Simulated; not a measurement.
**A computed series for SnS2: response to strain**

Take SnS$_{2}$ in the CdI2 type structure (space group P-3m1, No. 164; layered, stacked along the Cartesian z axis) as the base.

```
CELL_PARAMETERS angstrom
      3.66945     0.00000     0.00000
     -1.83473     3.17784     0.00000
      0.00000     0.00000     5.80763
ATOMIC_POSITIONS crystal
  Sn 0.00000 0.00000 0.00000
  S  0.33333 0.66667 0.25455
  S  0.66667 0.33333 0.74545
```

Cartesian axes are those of the cell as printed.

Strains are applied to the cell and any free atomic positions relax; under biaxial strain the out-of-plane vector relaxes too; under stress the whole cell relaxes.

The values are results of PBE-D3(BJ), PAW, 420 eV (no spin-orbit coupling), earlier PAW set, not measurements.

Notes on the quantities. electron mass: principal values, taken at the band edge as found. Band edges: the extreme levels among the points of a Γ-centred 10×10×6 mesh and of the band path, so small moves of an edge between rows can come from this sampling, and so can the changes in electron mass that go with them (as from 0.45 to 0.62 mₑ under 0.5 GPa). The cells under biaxial strain are set up turned about z against the base, so that k = (0, 0.400, -1/3) there is equivalent to k = (0, 0.400, 1/3) in the base.

| change | gap character | electron mass | shortest interatomic distance |
|---|---|---|---|
| base | indirect, K–Γ (87 % along) → k = (0, 0.400, 1/3) in the run's primitive reciprocal basis | 0.24, 0.45, 0.76 mₑ (off the special points) | 2.583 Å |
| biaxial strain −2.63 %, plane normal [001], relaxed out of plane | indirect, k = (0, 0.100, 0.167) in the run's primitive reciprocal basis → L–M (33 % along) | 0.22, 0.60, 0.70 mₑ (off the special points) | … |
| biaxial strain +1.78 %, plane normal [001], relaxed out of plane | indirect, Γ → k = (0, 0.400, -1/3) in the run's primitive reciprocal basis | 0.25, 0.43, 0.81 mₑ (off the special points) | … |
| uniaxial stress, 0.5 GPa compression along x | indirect, Γ–C (13 % along) → k = (-1/2, 0, 1/3) in the run's primitive reciprocal basis | 0.24, 0.62, 0.78 mₑ (off the special points) | 2.580 Å |

What belongs in the blanks?


- biaxial strain −2.63 %, plane normal [001], relaxed out of plane, shortest interatomic distance: 2.558 Å
- biaxial strain +1.78 %, plane normal [001], relaxed out of plane, shortest interatomic distance: 2.601 Å

Effective masses come from finite differences of ±0.01 Å⁻¹. Stability under load was not tested beyond the relaxation. k-point labels follow each cell's own Brillouin zone.
